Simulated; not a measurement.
BN: alloy series

The parent structure is BN in the zinc blende structure (space group F-43m, No. 216; a = 3.625 Å).

The other end (x = 1) is GaN in the zinc blende structure (space group F-43m, No. 216): 11.76 Å³/atom, gap 1.54 eV; this end may not be an ambient phase.

Ga replaces a fraction x of B; each row is one arrangement (x, atoms in the cell, starting space group or random), fully relaxed.

Calculations: plane-wave PAW DFT at the PBE level (unnamed code 420 eV), without spin-orbit coupling.

Notes on the quantities. bowing parameter b of this ordering: Eg = [1−x] Eg[0] + x Eg[1] − b x [1−x].

```json
[
 {"change": "base", "mixing energy": "–", "bowing parameter b of this ordering": "–", "density": "3.46 g/cm³"},
 {"change": "x(Ga) = 0.333, 6 atoms, P3m1", "mixing energy": "___", "bowing parameter b of this ordering": "3.7 eV", "density": "4.74 g/cm³"},
 {"change": "x(Ga) = 0.667, 6 atoms, Imm2", "mixing energy": "___", "bowing parameter b of this ordering": "-0.1 eV", "density": "5.56 g/cm³"},
 {"change": "x(Ga) = 0.75, 8 atoms, Amm2", "mixing energy": "___", "bowing parameter b of this ordering": "1.6 eV", "density": "5.60 g/cm³"}
]
```

Task: Fill in the withheld entries from the trend.

Result: 
- x(Ga) = 0.333, 6 atoms, P3m1, mixing energy: +0.392 eV/atom
- x(Ga) = 0.667, 6 atoms, Imm2, mixing energy: +0.205 eV/atom
- x(Ga) = 0.75, 8 atoms, Amm2, mixing energy: +0.260 eV/atom

These are small ordered cells, not random alloys; other orderings at the same x differ. No phonon test of stability was made. This is not the structure that GaN has at room temperature and ambient pressure.
